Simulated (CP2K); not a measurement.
Band structure of the (001) slab of Bi (cut from a parent of space group no. 166; 6 atoms in the cell).

```xyz
6
Lattice="4.4817 0.0000 0.0000 -2.2409 3.8813 0.0000 0.0000 0.0000 25.5038" Properties=species:S:1:pos:R:3 pbc="T T T"
Bi     2.2409     1.2938     8.0000
Bi     0.0000     0.0000     9.5971
Bi     0.0000     2.5875    11.9533
Bi     2.2409     1.2938    13.5505
Bi     0.0000     0.0000    15.9067
Bi     0.0000     2.5875    17.5038
```

Computed with CP2K with PBE, GPW, DZVP-MOLOPT-PBE-GTH basis, GTH-PBE potentials (POTENTIAL_UZH).

Settings: CUTOFF = 400 Ry; REL_CUTOFF = 50 Ry; SMEAR/METHOD = FERMI_DIRAC; ELECTRONIC_TEMPERATURE = 1160.45 K; KPOINTS/SCHEME = MONKHORST-PACK 5 5 1; XC_FUNCTIONAL = PBE; Bi/BASIS_SET = DZVP-MOLOPT-PBE-GTH-q5; Bi/POTENTIAL = GTH-PBE-q5; METHOD = GPW; EPS_DEFAULT = 1e-10; EXTRAPOLATION = USE_GUESS; NGRIDS = 5; SCF_GUESS = ATOMIC; EPS_SCF = 1e-06.

The starting cell has typed, rounded lattice constants, without a prior relaxation at this level. The slab is cut from that crystal, and its faces are unrelaxed. Its lattice was rescaled in the plane by a random factor within 2.5 % of one. Spin-orbit coupling is off. Values carry the incompleteness of an atom-centred basis.

Levels in eV from the Fermi level, bands 12 to 17:
```csv
point,12,13,14,15,16,17
Γ,-0.74,-0.55,-0.55,-0.21,-0.18,1.23
M,-2.10,-1.80,-1.45,-0.84,0.46,1.28
K,-2.60,-1.46,-1.46,-1.39,1.43,1.43
```

Bands cross the Fermi level along this path, so the cell is metallic at this level.

Higher empty bands are left out: an atom-centred basis made for the valence describes them poorly.
